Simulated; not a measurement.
Bond-angle distributions (per cent of the angles at each element, bins of 10°) of a relaxed model of amorphous silicon (Si192) at 2.40 g/cm³. The numbers are results of PBE, scalar-relativistic without spin-orbit coupling (plane waves to 420 eV, PAW), not measurements.

The cell was made by melting and quenching with the CHGNet potential and then relaxed with DFT. The hot cell started wider than the set density and was brought back towards it in steps. It is the lowest in DFT energy of 4 quenches. It is a model cell: composition and starting density were chosen by hand, and all elements were melted together. No dispersion term was used. Its density started from a set value of 2.40 and ended at 2.40 g/cm³. The quench (nominally 120 K/ps over its main leg) was far faster than any real one, so the model tends to hold more defects than a real film. One small periodic cell is one sample of the glass; other quenches scatter about these values. The volume was held where the preparation left it and the shape relaxed, at a PBE pressure of 3.1 GPa. Stress components on the final sampling reach 3.1 GPa. On a 2×2×2 Γ-centred mesh force components of up to 0.15 eV/Å stay, since the relaxation ran on the zone centre alone.

Cut-offs for bonds: Si-Si 2.64 Å.

```tsv
angle (°)	at Si
50-60	0
60-70	1
70-80	1
80-90	6
90-100	19
100-110	29
110-120	23
120-130	12
130-140	5
140-150	2
150-160	1
160-170	0
170-180	0
```

They go with these counts of neighbours within the cut-offs, cation contacts included: Si mean 4.0, most often 4.
